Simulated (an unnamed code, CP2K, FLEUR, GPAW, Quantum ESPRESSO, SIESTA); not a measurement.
CuRhO2 (R-3m, 4 atoms in the cell) computed with different codes at matched settings

Self-consistent single point.

```xyz
4
Lattice="1.5613 0.9014 5.7561 -1.5613 0.9014 5.7561 0.0000 -1.8029 5.7561" Properties=species:S:1:pos:R:3 pbc="T T T"
Cu     0.0000     0.0000     0.0000
Rh     0.0000     0.0000     8.6342
O      0.0000     0.0000    15.4179
O      0.0000     0.0000     1.8505
```

All programs got the same cell, k-point mesh and kind of occupations (in the unnamed code's words: kpoints.mp_grid.grid = 6 6 6; scf.occupations.method = fermi_dirac; scf.occupations.width = 0.0037 Ry); potentials, basis and cutoffs are each program's usual ones.

```csv
code,model,pressure (GPa),largest force (eV/Å),gap on the mesh (eV),k-points,cutoff
CP2K,"LDA (Pade form), GPW, DZVP-MOLOPT-SR-GTH basis, GTH-PADE potentials (GTH_POTENTIALS)",-15.08,0.619,0.629,112,grid 600 Ry
GPAW,"LDA (Perdew-Wang 92), GPAW PAW datasets LDA (gpaw-data 1.0.1)",–,0.397,0.638,32,900 eV
unnamed code,"LDA (PW92), PAW files made with PBE",-16.07,0.293,0.646,32,default
Quantum ESPRESSO,"LDA (PW92), PseudoDojo standard norm-conserving (LDA) pseudopotentials",-15.59,0.319,0.641,32,95 Ry
SIESTA,"LDA PW92, numerical atomic orbitals DZP, PseudoDojo LDA standard norm-conserving potentials (rewritten from UPF to PSML)",-15.05,0.383,0.627,132,grid 350 Ry
FLEUR,"LDA (Vosko-Wilk-Nusair), all-electron FLAPW (FLEUR), scalar-relativistic valence",–,0.423,0.625,32,Kmax 4.8 1/bohr
```

A dash marks a value that a program does not give, or that is left out as unsure.

Gaps are read on the mesh.

The spread over the programs that give each value: pressure within 1.02 GPa; largest force within 0.326 eV/Å; gap on the mesh within 0.021 eV.

The starting cell comes from a database of computed structures (which also holds hypothetical and non-ambient phases and stackings), without a prior relaxation at this level. Its lattice was rescaled by a random factor within 2.5 % of one. On the unnamed code's run: In the base run, with a pressure of about -16 GPa the cell is away from its equilibrium volume at this level.

Task: Why do the programs differ, and what cannot be compared?

Result: Differences of this kind can come from the potentials, where these differ, and from what each basis and cutoff leave unconverged. The valence holds different numbers of electrons (CP2K 40, GPAW 38, the unnamed code 48, Quantum ESPRESSO 48, SIESTA 48, FLEUR 38). The zero of total energies and Fermi levels follows the potentials and each program's conventions, so they are not compared here. CP2K and SIESTA use small atom-centred bases, whose incompleteness enters pressures, forces and empty levels differently from a plane-wave cutoff. FLEUR treats all electrons, but the usual bases taken here (sphere radii, linearisation, local orbitals, empty states) were not tested for convergence, so the values are no reference for the others. The unnamed code's pressure is given at a fixed set of plane waves, as the other plane-wave codes print theirs; with its correction for the finite basis it is -15.56 GPa (the shift of 0.51 GPa shows how far the cutoff is from converged). The unnamed code's smearing width was typed in Ry to four decimals, so it matches the others to a few per cent. The pressure of GPAW is left out: its cutoff lies under the one at which its stress was checked. The programs reduce the same mesh by symmetry to different extents, which changes the work and not the result.

Left out of this page: ABINIT (failed or unconverged).

Keys are those of the unnamed code.
